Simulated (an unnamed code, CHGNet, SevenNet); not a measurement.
# BaFI (P4/nmm, No. 129): properties by level of theory

| level (code) | equilibrium lattice constant a (Å) | c axis length (Å) |
|---|---|---|
| CHGNet 0.3.0 | (withheld) | (withheld) |
| CHGNet-r²SCAN | 4.682 | 8.214 |
| SevenNet-l3i5 | 4.722 | 8.223 |
| PBEsol (unnamed code) | (withheld) | 7.895 |

**Question.** Fill in the missing entries.

**Answer.** 
- CHGNet 0.3.0, equilibrium lattice constant a (Å): 4.659
- CHGNet 0.3.0, c axis length (Å): 8.486
- PBEsol (unnamed code), equilibrium lattice constant a (Å): 4.597

The unnamed code's density-functional and Hartree–Fock values are scalar-relativistic unless marked +SOC, with PAW data made under PBE.

The computed numbers hold no vibrational or temperature effects.
